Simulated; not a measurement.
# Zinc-blende GaN under load (space group Imm2 once loaded; the stable phase is wurtzite): band-edge transport data

Data:

```xyz
2
Lattice="0.0905 2.3602 2.1192 2.3602 0.0905 2.1192 2.4507 2.4507 0.0000" Properties=species:S:1:pos:R:3 pbc="T T T"
Ga     0.0000     0.0000     0.0223
N      1.2254     1.2254     1.0373
```

Calculation: r2SCAN with spin-orbit coupling, rigid bands (plane waves, PAW). Condition of this run: uniaxial stress along [110] of -20 GPa (compression positive) (the target of the relaxation). Cell: cell and atoms relaxed with PBEsol, then loaded as said.

```yaml
band_gap: 1.57 eV
electron conductivity mass (300 K, dilute): 0.164 (x), 0.164 (y), 0.144 (z) mₑ
hole conductivity mass (300 K, dilute): 0.97 (x), 0.97 (y), 0.31 (z) mₑ
effective density of states N_c (300 K): 1.5e18 cm⁻³
effective density of states N_v (300 K): 1.3e19 cm⁻³
density_of_states_mass_electrons: 0.153 mₑ
density_of_states_mass_holes: 0.65 mₑ
Seebeck coefficient, n-type 1e19 cm⁻³, 300 K: -94 μV/K
best n-type power factor at 300 K for τ = 10 fs (best axis; densities from 1e16 to 1e21 cm⁻³ tried, whether or not they can be reached): 1.63 μW/(cm·K²) at 3e18 cm⁻³
Seebeck coefficient, p-type 1e19 cm⁻³, 300 K: 266 μV/K
```

Rigid bands; masses and Seebeck coefficients take one relaxation time τ for all states and one kind of carrier; polarons and phonon drag are left out. x, y and z are the Cartesian axes of the cell above, not all principal axes: the load along [110] also gives the conductivity an xy term, so that transport along [110] and [1-10] differs although x and y are equal. Geometry: cell and atoms relaxed with PBEsol.
